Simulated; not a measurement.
## How a calculation on a (110) slab of FePt (cut from a parent of space group no. 123; 6 atoms in the cell) responds to its settings

```yaml
crystal:
  lattice:
    - [3.73736, 0.00000, 0.00000]
    - [0.00000, 3.85798, 0.00000]
    - [0.00000, 0.00000, 15.85800]
  atoms:
    - { symbol: Fe, position: [0.97539, 0.91723, 0.37178], spin: 4.0 }
    - { symbol: Fe, position: [0.99316, 0.44063, 0.50292], spin: 4.0 }
    - { symbol: Fe, position: [0.01559, 0.93081, 0.61974], spin: 4.0 }
    - { symbol: Pt, position: [0.48672, 0.43839, 0.38569] }
    - { symbol: Pt, position: [0.51189, 0.92350, 0.49901] }
    - { symbol: Pt, position: [0.51724, 0.44035, 0.62088] }
```
(The spins are starting values, not results.)

Base run A: the program with PBE, self-consistent single point.

Its settings: basis.ecutwfc = 420 eV; kpoints.mp_grid.grid = 5 5 1; hamiltonian.xc = pbe; hamiltonian.pseudopotentials = {kind: paw} (the program's default PAW files); magnetization.spin_polarized = true; scf.occupations.method = methfessel_paxton; scf.occupations.width = 0.1 eV.

The starting cell comes from a database of computed structures (which also holds hypothetical and non-ambient phases and stackings), without a prior relaxation at this level. The slab is cut from that crystal, and its faces are unrelaxed. Its atoms were displaced at random. The magnetic order is the one reached from the typed start; others were not searched systematically. In the base run, forces exceed 1 eV/Å. Without a gap this mesh is coarse (it stands for a supercell whose shortest in-plane vector is 19 Å).

ΔF is the free energy per atom less that of run A. 

These are the values that this program gave, and no reference: magnetic slabs can end in a higher state.

Run A gave: largest force (eV/Å) 1.239; size of the net moment (μB/atom) 1.81; TS (meV/atom) -0.4.

Runs:
- B: scf.occupations.method, scf.occupations.width = gaussian, 0.05 eV
- C: scf.occupations.method, scf.occupations.width = gaussian, 0.2 eV
- D: scf.occupations.method, scf.occupations.width = fermi_dirac, 0.05 eV
- E: scf.occupations.method, scf.occupations.width = fermi_dirac, 0.2 eV
- F: scf.occupations.method, scf.occupations.width = methfessel_paxton, 0.05 eV
- G: scf.occupations.method, scf.occupations.width = cold, 0.2 eV
- H: scf.occupations.method, scf.occupations.width = cold, 0.3 eV

**Question.** What does run G change against A?

**Answer.** The free energy is nearly the same (within 1 meV/atom), the largest force goes from 1.239 to 1.196 eV/Å and the size of the net moment hardly changes (1.81 to 1.80 μB/atom).

**Question.** What does run D change against A?

**Answer.** The free energy drops by 4.6 meV/atom, the largest force goes from 1.239 to 1.227 eV/Å and the size of the net moment moves little (1.81 to 1.80 μB/atom).

**Question.** What does run E change against A?

**Answer.** The free energy drops by 73.2 meV/atom, the largest force goes from 1.239 to 1.197 eV/Å and the size of the net moment goes from 1.81 to 1.75 μB/atom.

```json
[
 {"run": "A", "ΔF (meV/atom)": "0.00", "largest force (eV/Å)": "1.239", "size of the net moment (μB/atom)": "1.81", "TS (meV/atom)": "-0.4"},
 {"run": "B", "ΔF (meV/atom)": "-0.82", "largest force (eV/Å)": "1.241", "size of the net moment (μB/atom)": "1.81", "TS (meV/atom)": "1.1"},
 {"run": "C", "ΔF (meV/atom)": "-11.2", "largest force (eV/Å)": "1.215", "size of the net moment (μB/atom)": "1.80", "TS (meV/atom)": "22.2"},
 {"run": "D", "ΔF (meV/atom)": "-4.6", "largest force (eV/Å)": "1.227", "size of the net moment (μB/atom)": "1.80", "TS (meV/atom)": "9.2"},
 {"run": "E", "ΔF (meV/atom)": "-73.2", "largest force (eV/Å)": "1.197", "size of the net moment (μB/atom)": "1.75", "TS (meV/atom)": "150.0"},
 {"run": "F", "ΔF (meV/atom)": "-0.22", "largest force (eV/Å)": "1.249", "size of the net moment (μB/atom)": "1.81", "TS (meV/atom)": "-0.1"},
 {"run": "G", "ΔF (meV/atom)": "0.77", "largest force (eV/Å)": "1.196", "size of the net moment (μB/atom)": "1.80", "TS (meV/atom)": "-2.2"},
 {"run": "H", "ΔF (meV/atom)": "2.7", "largest force (eV/Å)": "1.180", "size of the net moment (μB/atom)": "1.80", "TS (meV/atom)": "-7.8"}
]
```

Keys are those of the program.
